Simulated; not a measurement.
```yaml
crystal:
  lattice:
    - [-0.01395, 6.03119, 6.03119]
    - [6.01724, 0.00000, 6.01724]
    - [6.01724, 6.01724, 0.00000]
  atoms:
    - { symbol: Zn, position: [0.00004, 0.00030, 0.99983] }
    - { symbol: Cd, position: [0.00415, 0.99862, 0.49862] }
    - { symbol: Zn, position: [0.00004, 0.49983, 0.99983] }
    - { symbol: Zn, position: [0.00004, 0.49983, 0.50030] }
    - { symbol: Cd, position: [0.49732, 0.99994, 0.00281] }
    - { symbol: Cd, position: [0.49732, 0.99994, 0.49994] }
    - { symbol: Cd, position: [0.49488, 0.50171, 0.00171] }
    - { symbol: Cd, position: [0.49732, 0.50281, 0.49994] }
    - { symbol: Se, position: [0.11462, 0.13596, 0.11345] }
    - { symbol: Se, position: [0.11462, 0.13596, 0.63596] }
    - { symbol: Se, position: [0.10887, 0.63038, 0.13038] }
    - { symbol: Se, position: [0.11462, 0.61345, 0.63596] }
    - { symbol: Se, position: [0.64336, 0.11918, 0.11873] }
    - { symbol: Se, position: [0.62609, 0.12464, 0.62464] }
    - { symbol: Se, position: [0.64336, 0.61873, 0.11873] }
    - { symbol: Se, position: [0.64336, 0.61873, 0.61918] }
```

The mixing enthalpy is taken against the end members in the zinc blende type (which need not be the stable form of CdSe), relaxed in the same cell and mesh.

Computed with PBE (plane waves to 420 eV, PAW). Spin–orbit coupling is left out; PBE gaps are too small against experiment. Its k-point mesh 4×4×4, Fermi–Dirac width 0.01 eV.

Give the composition and order of this alloy cell, and its volume, bond lengths, mixing enthalpy and gap.

A 16-atom cell of (Zn,Cd)Se started in the zinc blende structure, site fractions Zn 0.375, Cd 0.625, short-range order -0.07 in the first shell of the mixed sites (0 is random, a negative value favours unlike neighbours), space group R3m at the end, an ordered arrangement that its symmetry holds.
| Quantity | Value |
|---|---|
| volume per atom | 27.33 Å³ |
| Cd–Se bonds | 2.659 Å on average, from 2.629 to 2.691 (20) |
| Se–Zn bonds | 2.531 Å on average, from 2.487 to 2.573 (12) |
| mixing enthalpy per site of the mixed sublattice | 41 meV |
| departure of the mean lattice parameter from Vegard's line | under 0.15 %, inside the noise of the relaxations |
| PBE gap over the mesh and listed points off it | 0.59 eV |
| gap bowing from this cell (PBE) | 0.7 eV |
